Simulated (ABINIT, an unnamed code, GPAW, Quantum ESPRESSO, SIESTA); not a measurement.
# Si2Mo (I4/mmm, 3 atoms in the cell) computed with different codes at matched settings

Self-consistent single point.

```xyz
3
Lattice="-1.6149 1.6149 3.9394 1.6149 -1.6149 3.9394 1.6149 1.6149 -3.9394" Properties=species:S:1:pos:R:3 pbc="T T T"
Si     0.0000     0.0000     5.2360
Si     0.0000     0.0000     2.6428
Mo     0.0000     0.0000     0.0000
```

All programs got the same cell, k-point mesh and kind of occupations (in the unnamed code's words: kpoints.mp_grid.grid = 14 14 14; scf.occupations.method = gaussian; scf.occupations.width = 0.272 eV); potentials, basis and cutoffs are each program's usual ones.

```json
[
 {"code": "unnamed code", "model": "PBE, PAW files", "pressure (GPa)": "-1.66", "largest force (eV/Å)": "0.037", "k-points": "244", "cutoff": "420 eV"},
 {"code": "ABINIT", "model": "PBE, PAW (JTH v2.0 PBE PAW)", "pressure (GPa)": "-1.55", "largest force (eV/Å)": "0.040", "k-points": "244", "cutoff": "20 Ha"},
 {"code": "GPAW", "model": "PBE, GPAW PAW datasets PBE (gpaw-data 1.0.1)", "pressure (GPa)": "-1.10", "largest force (eV/Å)": "0.055", "k-points": "244", "cutoff": "550 eV"},
 {"code": "SIESTA", "model": "GGA PBE, numerical atomic orbitals DZP, PseudoDojo PBE standard norm-conserving potentials (rewritten from UPF to PSML)", "pressure (GPa)": "-0.74", "largest force (eV/Å)": "0.055", "k-points": "1484", "cutoff": "grid 300 Ry"},
 {"code": "Quantum ESPRESSO", "model": "PBE, GBRV 1.5 ultrasoft (PBE) pseudopotentials", "pressure (GPa)": "-1.88", "largest force (eV/Å)": "0.037", "k-points": "244", "cutoff": "40 Ry"}
]
```

The spread over the programs that give each value: pressure within 1.14 GPa; largest force within 0.018 eV/Å.

The starting cell comes from a database of computed structures (which also holds hypothetical and non-ambient phases and stackings), without a prior relaxation at this level. Its lattice was rescaled by a random factor within 2.5 % of one. On the unnamed code's run: Spin polarisation is off.

Task: Why do the programs differ, and what cannot be compared?

Result: Differences of this kind can come from the potentials, where these differ, and from what each basis and cutoff leave unconverged. The zero of total energies and Fermi levels follows the potentials and each program's conventions, so they are not compared here. SIESTA uses small atom-centred bases, whose incompleteness enters pressures, forces and empty levels differently from a plane-wave cutoff. The unnamed code's pressure is given at a fixed set of plane waves, as the other plane-wave codes print theirs. The programs reduce the same mesh by symmetry to different extents, which changes the work and not the result.

Left out of this page: Elk and FLEUR (not drawn, or without a comparable value).

The unnamed code is an electronic-structure program.

Keys are those of the unnamed code.
